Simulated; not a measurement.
Start of a relaxation of Ga(As,N,Bi) alloy cell Bi5Ga16As7N4 (zinc blende start), prepared with a machine-learned potential:

```xyz
32
Lattice="-5.6373 5.6087 5.6894 5.6087 -5.6373 5.6894 5.6431 5.6431 -5.7181" Properties=species:S:1:pos:R:3 pbc="T T T"
Ga     5.9292     2.9559    -2.5618
Ga     5.5800     0.0518     0.0479
Ga     5.5310    -2.9035     3.0094
Ga     2.2679     5.0794    -2.4146
Ga    -0.1212     0.1260    -0.8367
Ga     2.5904     3.0693    -0.2273
Ga     2.7398    -0.3403     3.2269
Ga     5.7531     3.1034     3.1276
Ga     2.9232    -2.9470     4.8527
Ga     0.2579     5.4018    -0.2273
Ga     0.1286     2.9401     2.9945
Ga     3.0420     5.8535     2.8211
Ga     0.3795    -0.3962     5.5988
Ga     2.8490     2.7542     5.7373
Ga    -3.1518     5.5513     3.2269
Ga    -3.2077     3.1910     5.5988
N      1.5914    -1.6234     4.1954
Bi     7.3961     1.5784     1.4684
N      1.1769     3.9884    -1.2890
Bi    -1.5230     1.2884     4.4216
Bi     1.3660     1.1577     1.3352
As     4.2730     4.2070     1.3771
As     4.3183     1.3437     4.2569
N     -4.4348     4.4029     4.1954
Bi    -1.6538     4.1775     1.3352
As     1.3955     7.0844     1.3771
As     1.5931     4.4046     4.3114
N      4.2930    -4.1415     3.9728
As     1.3423     1.3493     7.1703
Bi     4.4042     4.5990    -4.2211
As     4.1695     1.5211    -1.4326
As     4.1751    -1.4549     1.4809
```

Level of theory: PBE (plane waves to 420 eV, PAW). No spin–orbit coupling. Its k-point mesh 3×3×3, Fermi–Dirac width 0.01 eV.

Held fixed: nothing of the cell; free forces relaxed under 0.03 eV/Å.

Problem. What does it relax into, and how much energy is released?

Solution. The energy falls by 0.976 eV, and the end has space group Cm, which the start had and the run cannot lower.

```xyz
32
Lattice="-5.6908 5.6039 5.6342 5.6039 -5.6908 5.6342 5.7243 5.7243 -5.7200" Properties=species:S:1:pos:R:3 pbc="T T T"
Ga     6.0394     2.8930    -2.6322
Ga     5.4922     0.0069     0.0393
Ga     5.5501    -2.9210     3.0305
Ga     2.3229     5.1466    -2.6251
Ga    -0.1148     0.2095    -0.5055
Ga     2.7283     3.1305    -0.2429
Ga     2.7372    -0.4131     3.1052
Ga     5.6733     3.1723     3.0021
Ga     2.9898    -2.9819     5.1287
Ga     0.3068     5.5520    -0.2429
Ga     0.1186     2.9423     2.8702
Ga     3.1753     5.9990     2.7339
Ga     0.3513    -0.4363     5.4201
Ga     2.7871     2.6251     5.6735
Ga    -3.2368     5.5609     3.1052
Ga    -3.2600     3.1749     5.4201
N      1.5913    -1.6939     4.2265
Bi     7.1902     1.5412     1.4442
N      1.2527     4.0764    -1.3604
Bi    -1.5736     1.2501     4.1892
Bi     1.5288     1.3156     1.3326
As     4.3530     4.3639     1.2730
As     4.2898     1.3326     4.1696
N     -4.5176     4.4150     4.2265
Bi    -1.5081     4.3525     1.3326
As     1.5402     7.1767     1.2730
As     1.5580     4.3817     4.2703
N      4.2861    -4.1850     4.0443
As     1.2449     1.2784     7.0844
Bi     4.4083     4.4099    -4.1900
As     4.1997     1.5096    -1.4647
As     4.1455    -1.5353     1.4501
```
